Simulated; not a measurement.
A periodic model of amorphous Si24O30 on polar orthorhombic ZrO2 (001): the first 112 atoms (O80Zr32) started as the crystal, and the film has two interfaces. The film was packed at random, melted and quenched on the CHGNet potential while the crystal's atoms were held, annealed with the faces free, and all was then relaxed with DFT. O atoms were pushed apart under 1.9 Å during the dynamics, to hinder bonds among them. The hot cell started wider than the set density and was brought back towards it in steps. It is the lowest in DFT energy of 8 quenches. It is a model cell: composition and starting density were chosen by hand. No dispersion term was used. The lateral cell is the crystal's; c was relaxed. The relaxation (PBE, scalar-relativistic without spin-orbit coupling (plane waves to 420 eV, PAW)) ran on the zone centre alone; on a 2×2×1 Γ-centred mesh force components of up to 0.06 eV/Å and stress components of up to 1.3 GPa stay. A PBE run seeded with moments lost them. It is one small, fast-quenched sample.

```
CELL_PARAMETERS angstrom
     10.64758     0.00000     0.00000
      0.00000    10.19590     0.00000
      0.00000     0.00000    20.45289
ATOMIC_POSITIONS crystal
  O  0.12456 0.25383 0.01085
  O  0.36642 0.20599 0.99925
  O  0.11297 0.77418 0.99837
  O  0.37222 0.73065 0.99632
  O  0.65322 0.06817 0.90191
  O  0.64688 0.26643 0.99903
  O  0.60622 0.78415 0.00720
  O  0.87672 0.74716 0.00147
  O  0.41501 0.49340 0.03039
  O  0.18888 0.03088 0.04270
  O  0.43054 0.95686 0.03432
  O  0.19364 0.51881 0.99273
  O  0.90504 0.47164 0.00187
  O  0.68603 0.03931 0.02907
  O  0.92653 0.97490 0.04843
  O  0.68206 0.55048 0.05039
  O  0.13383 0.26631 0.13700
  O  0.37917 0.24687 0.12527
  O  0.11543 0.78467 0.13431
  O  0.38495 0.73976 0.13061
  O  0.62601 0.28195 0.12514
  O  0.87957 0.24412 0.11762
  O  0.63688 0.77765 0.13429
  O  0.88107 0.73168 0.13105
  O  0.31900 0.47463 0.16292
  O  0.05880 0.04330 0.16662
  O  0.31134 0.96627 0.15672
  O  0.07777 0.50260 0.12994
  O  0.82018 0.47280 0.15592
  O  0.55783 0.04616 0.15160
  O  0.80710 0.97185 0.15981
  O  0.56298 0.54413 0.16535
  O  0.10973 0.27484 0.25999
  O  0.36008 0.24080 0.25443
  O  0.10523 0.77028 0.25662
  O  0.35890 0.73637 0.25531
  O  0.61191 0.27187 0.25490
  O  0.86013 0.23891 0.25007
  O  0.60603 0.77175 0.26026
  O  0.85374 0.74321 0.25996
  O  0.43200 0.47043 0.28327
  O  0.18286 0.03513 0.28071
  O  0.42878 0.97656 0.27591
  O  0.17344 0.53348 0.27273
  O  0.92793 0.47889 0.27554
  O  0.67997 0.03635 0.27531
  O  0.92630 0.97265 0.28586
  O  0.68249 0.53758 0.28575
  O  0.14792 0.26772 0.38640
  O  0.39288 0.23405 0.37874
  O  0.13595 0.77211 0.38213
  O  0.38884 0.74024 0.38348
  O  0.64271 0.26912 0.38277
  O  0.89555 0.24056 0.38005
  O  0.63517 0.77652 0.38728
  O  0.88339 0.73988 0.38771
  O  0.32792 0.48365 0.40060
  O  0.07782 0.03542 0.39991
  O  0.32968 0.97439 0.39649
  O  0.07564 0.52072 0.39457
  O  0.82685 0.47540 0.40626
  O  0.58024 0.02451 0.39647
  O  0.82711 0.97997 0.41258
  O  0.57627 0.52931 0.40802
  O  0.23183 0.33003 0.61025
  O  0.33590 0.28644 0.49742
  O  0.05661 0.70538 0.49671
  O  0.33852 0.73398 0.51286
  O  0.57502 0.24395 0.50440
  O  0.09473 0.23214 0.51087
  O  0.56960 0.71390 0.50930
  O  0.81909 0.68310 0.52467
  O  0.42617 0.49529 0.54466
  O  0.17416 0.96191 0.50345
  O  0.41289 0.03235 0.50716
  O  0.18734 0.49738 0.51380
  O  0.94668 0.47058 0.52967
  O  0.65142 0.01826 0.52420
  O  0.95603 0.94045 0.54274
  O  0.83617 0.26080 0.51150
  Zr 0.23824 0.40213 0.07903
  Zr 0.01932 0.12658 0.07673
  Zr 0.25801 0.84937 0.07081
  Zr 0.02468 0.64780 0.06824
  Zr 0.76457 0.38687 0.06383
  Zr 0.50783 0.15229 0.06395
  Zr 0.77148 0.86622 0.06559
  Zr 0.52848 0.63910 0.07537
  Zr 0.48033 0.37004 0.19372
  Zr 0.23747 0.13236 0.19477
  Zr 0.48498 0.87647 0.19278
  Zr 0.23078 0.64397 0.19135
  Zr 0.98082 0.36518 0.19331
  Zr 0.72554 0.14073 0.18837
  Zr 0.97020 0.87371 0.19591
  Zr 0.73318 0.63660 0.19653
  Zr 0.26018 0.37814 0.31838
  Zr 0.01929 0.13414 0.31788
  Zr 0.26323 0.86976 0.31734
  Zr 0.00855 0.64070 0.31980
  Zr 0.76824 0.37316 0.31954
  Zr 0.51573 0.13367 0.31630
  Zr 0.75845 0.88152 0.32366
  Zr 0.51037 0.63451 0.32054
  Zr 0.48419 0.36401 0.43661
  Zr 0.24262 0.12007 0.44895
  Zr 0.48180 0.87627 0.44560
  Zr 0.22739 0.63617 0.44372
  Zr 0.99954 0.36241 0.43960
  Zr 0.72860 0.13407 0.45022
  Zr 0.99303 0.88547 0.44827
  Zr 0.73213 0.63875 0.44103
  Si 0.71323 0.13522 0.96427
  Si 0.09343 0.00411 0.87093
  Si 0.91234 0.49580 0.92133
  Si 0.36673 0.66953 0.69514
  Si 0.45177 0.65914 0.55296
  Si 0.33839 0.54394 0.82379
  Si 0.91732 0.23138 0.87625
  Si 0.11063 0.23512 0.59171
  Si 0.52858 0.23452 0.67900
  Si 0.19507 0.78288 0.77878
  Si 0.09803 0.95635 0.57298
  Si 0.99033 0.77222 0.94831
  Si 0.69278 0.38731 0.68322
  Si 0.53679 0.01459 0.84713
  Si 0.29212 0.40526 0.54623
  Si 0.87510 0.35313 0.57329
  Si 0.22859 0.14375 0.98723
  Si 0.48142 0.85576 0.97708
  Si 0.71862 0.39818 0.82329
  Si 0.44068 0.27732 0.81509
  Si 0.52900 0.10866 0.54327
  Si 0.33265 0.57244 0.97340
  Si 0.95718 0.63262 0.54519
  Si 0.10959 0.70672 0.65856
  O  0.56916 0.36688 0.82937
  O  0.97932 0.29122 0.62247
  O  0.54162 0.39622 0.66318
  O  0.43458 0.21863 0.73978
  O  0.80004 0.26169 0.82766
  O  0.00882 0.12396 0.84197
  O  0.12924 0.08640 0.61751
  O  0.21919 0.64776 0.82198
  O  0.99157 0.90365 0.90471
  O  0.17113 0.91713 0.81867
  O  0.46812 0.90018 0.90350
  O  0.14726 0.83570 0.61718
  O  0.46111 0.68869 0.63241
  O  0.31900 0.80571 0.73132
  O  0.68278 0.22525 0.69476
  O  0.86136 0.17756 0.94868
  O  0.98295 0.63583 0.90507
  O  0.77365 0.49313 0.88253
  O  0.74089 0.46176 0.74930
  O  0.49037 0.13942 0.61866
  O  0.77177 0.42667 0.61785
  O  0.07213 0.75094 0.73286
  O  0.32273 0.38376 0.82142
  O  0.19744 0.07097 0.91863
  O  0.23427 0.60931 0.66327
  O  0.98993 0.37030 0.89036
  O  0.43654 0.15112 0.86196
  O  0.99142 0.63604 0.62266
  O  0.42119 0.58199 0.75730
  O  0.38932 0.56670 0.89992
```

Neighbours within O-O 1.58 Å, O-Zr 2.66 Å, O-Si 1.96 Å, Zr-Zr 3.41 Å, Zr-Si 2.93 Å, Si-Si 2.60 Å count as bonded. Two cations that share two anions don't count as bonded, nor two that share one unless they lie closer than Zr-Zr 3.32 Å, Zr-Si 2.85 Å, Si-Si 2.38 Å. Bonds from atoms of the crystal to atoms of the film: 35 O-Si.

At PBE the highest filled and lowest empty level of the cell lie 0.84 eV apart on a 2×2×1 Γ-centred mesh and 0.87 eV at the zone centre alone. Single points at the zone centre follow on the same geometry (r2SCAN at 500 eV; exact exchange cut at the cell's faces). Shares are charges in the atoms' smoothed Voronoi cells, summed over 1 Å slices within the crystal's planes.

Question: What gap do r2SCAN and HSE06 give at the zone centre, and where do the two edge levels lie?

Answer: 
| functional | gap at the zone centre (eV) | share of the highest filled level in the crystal's slices | share of the lowest empty level there |
|---|---|---|---|
| PBE | 0.87 | 0.91 | 1.00 |
| r2SCAN | 1.03 | 0.95 | 1.00 |
| HSE06 | 1.55 | 0.99 | 1.00 |
At HSE06 the highest filled level lies in the crystal and the lowest empty one in the crystal. This is no band gap of ZrO2, though. The cell holds two O atoms fewer than Zr4+ and Si4+ would need, and the electrons left over fill two levels far above the other filled ones (at PBE 8.7 to 8.8 eV against 6.0 eV and below). The gap runs from these defect-like levels to the lowest empty one.
